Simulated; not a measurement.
## Effect of O → C on La2O3

The reference is La₂O₃ (space group P-3m1, No. 164; a = 3.935 Å, c = 6.126 Å).

Now apply this change: C takes the place of O on all its sites, then cell and atoms are relaxed.

Level of theory: r2SCAN (PAW, no spin-orbit coupling), earlier PAW set. Γ-centred 12×12×8 mesh, Fermi–Dirac width 0.05 eV, for the changed cell.

The volume per atom grows by 2.28 Å³ (16.43 Å³ → 18.71 Å³) and the density drops by 1.02 g/cm³ (6.59 g/cm³ → 5.57 g/cm³). The lattice parameter a grows by 0.3995 Å, from 3.935 Å to 4.335 Å and the c/a ratio falls by 0.230 (1.557 → 1.327). The shortest interatomic distance increases by 0.140 Å (2.366 Å → 2.506 Å) and the band gap changes from 4.23 eV to zero.

No phonon test of stability was made. This P-3m1 form of La2C3 is hypothetical: the real compound is cubic (Pu2C3 type) and holds bonded C–C pairs, which this structure lacks. The final runs are not spin-polarised.
